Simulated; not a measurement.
# F on the unreconstructed (101) (indexed on the two-atom tetragonal cell) surface of TiAl (top plane Al + Ti), one in a 1x1 cell, started at the site 'hollow Al-Ti-Ti over Al at depth 4.7 Å'

The numbers are results of PBE (plane waves to 420 eV, PAW), not measurements.

Slab: 9 atoms, 7.1 Å thick at the start under the adsorbate (thin: gaps and levels are the slab's own); k 10x6x1, smearing 0.1 eV, dipole-corrected; 4 atoms held, the rest relaxed; held to the start's symmetry, so lower structures may exist; no spin, no spin-orbit, no U, no dispersion correction.

adsorption energy against ½ F2(g): -110.4 kcal/mol
work function of the top face: 4.36 eV
change of the work function: 0.059 eV
shift of the top vacuum level against the same slab when clean: 0.064 eV
energy released by relaxation: 0.20 eV
height of the binding atom over the top host atoms: 124.6 pm
nearest host atoms of the binding atom: Al at 2.00 Å, two Ti at 2.15 Å (periodic images of each other)
host atoms bonded to the adsorbate at the end: Al + two Ti
largest move of a host atom: 0.10 Å
cost: very roughly 90 core-seconds

Negative values mean binding.
